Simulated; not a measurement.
Start of a relaxation of Si0.25Ge0.75 (zinc blende type, (001) cell of 16 atoms) strained to Si (held in plane at the lattice of Si; the alloy is one fixed pattern in a 16-atom cell, repeated, and so ordered):

```
CELL_PARAMETERS angstrom
      7.73808     0.00000     0.00000
      0.00000     7.73808     0.00000
      0.00000     0.00000     5.83692
ATOMIC_POSITIONS crystal
  Si 0.00000 0.00000 0.00000
  Ge 0.00000 0.50000 0.00000
  Si 0.50000 0.00000 0.00000
  Ge 0.50000 0.50000 0.00000
  Ge 0.25000 0.00000 0.25000
  Ge 0.25000 0.50000 0.25000
  Ge 0.75000 0.00000 0.25000
  Ge 0.75000 0.50000 0.25000
  Ge 0.25000 0.25000 0.50000
  Ge 0.25000 0.75000 0.50000
  Si 0.75000 0.25000 0.50000
  Ge 0.75000 0.75000 0.50000
  Ge 0.00000 0.25000 0.75000
  Ge 0.00000 0.75000 0.75000
  Ge 0.50000 0.25000 0.75000
  Si 0.50000 0.75000 0.75000
```

All values below come from PBE (plane waves to 420 eV, PAW). Spin–orbit coupling is left out. Its k-point mesh 4×4×5, Fermi–Dirac width 0.01 eV.

Held fixed: cell quantities a, b, angles; free forces relaxed under 0.015 eV/Å.

What does it relax into, and how much energy is released?

The energy falls by 0.122 eV, and the end has space group P1.

```
CELL_PARAMETERS angstrom
      7.73808     0.00000     0.00000
      0.00000     7.73808     0.00000
      0.00000     0.00000     5.81671
ATOMIC_POSITIONS crystal
  Si 0.99861 0.00058 0.00122
  Ge 0.99859 0.49927 0.00147
  Si 0.50140 0.99752 0.99578
  Ge 0.50143 0.50279 0.99550
  Ge 0.25121 0.99940 0.23941
  Ge 0.25140 0.50067 0.25159
  Ge 0.74877 0.00264 0.24538
  Ge 0.74858 0.49728 0.25752
  Ge 0.25071 0.24720 0.49868
  Ge 0.25402 0.75297 0.50454
  Si 0.74913 0.24711 0.49863
  Ge 0.74613 0.75282 0.50437
  Ge 0.99584 0.24511 0.74850
  Ge 0.99927 0.75465 0.75448
  Ge 0.50401 0.24523 0.74867
  Si 0.50090 0.75475 0.75423
```
